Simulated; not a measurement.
```yaml
crystal:
  lattice:
    - [3.88160, 0.00000, 0.00000]
    - [-1.94080, 3.36156, 0.00000]
    - [0.00000, 0.00000, 26.91810]
  atoms:
    - { symbol: Ga, position: [0.33333, 0.66667, 0.00056] }
    - { symbol: P, position: [0.33333, 0.66667, 0.08936] }
    - { symbol: Ga, position: [0.66667, 0.33333, 0.11900] }
    - { symbol: As, position: [0.66667, 0.33333, 0.21130] }
    - { symbol: Ga, position: [0.33333, 0.66667, 0.24509] }
    - { symbol: As, position: [0.33333, 0.66667, 0.33718] }
    - { symbol: Ga, position: [0.66667, 0.33333, 0.37098] }
    - { symbol: As, position: [0.66667, 0.33333, 0.46308] }
    - { symbol: Ga, position: [0.33333, 0.66667, 0.49689] }
    - { symbol: As, position: [0.33333, 0.66667, 0.58900] }
    - { symbol: Ga, position: [0.66667, 0.33333, 0.62280] }
    - { symbol: As, position: [0.66667, 0.33333, 0.71490] }
    - { symbol: Ga, position: [0.33333, 0.66667, 0.74870] }
    - { symbol: As, position: [0.33333, 0.66667, 0.84078] }
    - { symbol: Ga, position: [0.66667, 0.33333, 0.87457] }
    - { symbol: As, position: [0.66667, 0.33333, 0.96661] }
```

Calculation: PBE (plane waves to 420 eV, PAW). Scalar-relativistic, without spin–orbit coupling; PBE gaps are too small against experiment. Its k-point mesh 9×9×1, Fermi–Dirac width 0.01 eV.

### Question
This cell holds two materials in layers. Name them, and give its gap.

### Answer
A (0001) superlattice of 1 layers of GaP and 7 of GaAs (both in the wurtzite type), in-plane lattice that of GaP; the cell holds Ga8P1As7 (GaP and GaAs held in this type, which need not be the stable form).
| Item | Value |
|---|---|
| strain of bulk GaAs held on this lattice, in plane and along the normal | -4.15 %, then +1.58 % |
| PBE gap of the superlattice over the mesh and listed points off it | 0.40 eV |
